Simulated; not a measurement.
**O on the 1x1 (101) surface of tetragonal ZrO2 (a metastable polymorph) (cut with top plane O), one in a 2x1 cell, started at the site 'over O at depth 1.5 Å'**

Host crystal: tetragonal ZrO2, with a band gap (PBE, scalar-relativistic without spin-orbit coupling).

Method: HSE06, at the PBE geometry and the start's symmetry (plane waves to 420 eV, PAW).

Slab: 37 atoms, 7.6 Å thick at the start under the adsorbate (thin: gaps and levels are the slab's own); k 2x3x1, smearing 0.01 eV, dipole-corrected; single point; on the structure that PBE left under its start's symmetry; spin-polarised, ending with about 2.0 μB a cell; orders that need a larger cell were not tried, no spin-orbit, no U, no dispersion correction. The program's check for a lower electronic state was not made. It is one chosen start, not shown to be the lowest state of the adsorbate.

```yaml
adsorption energy against ½ O2(g) at the same level: 2.32 eV
change_of_the_step_from_the_bottom_to_the_top_vacuum_level_against_the_clean_slab: -0.070 eV
height of the binding atom over the mean of the host atoms within 0.3 Å of the top one: 0.584 Å
magnetic_moment_of_the_cell: 2.00 μB
nearest_host_atoms_of_the_binding_atom: O at 2.03 Å, O at 2.15 Å, Zr at 2.44 Å
```

A negative adsorption energy means that the adsorbate is more stable on the surface than in its reference.
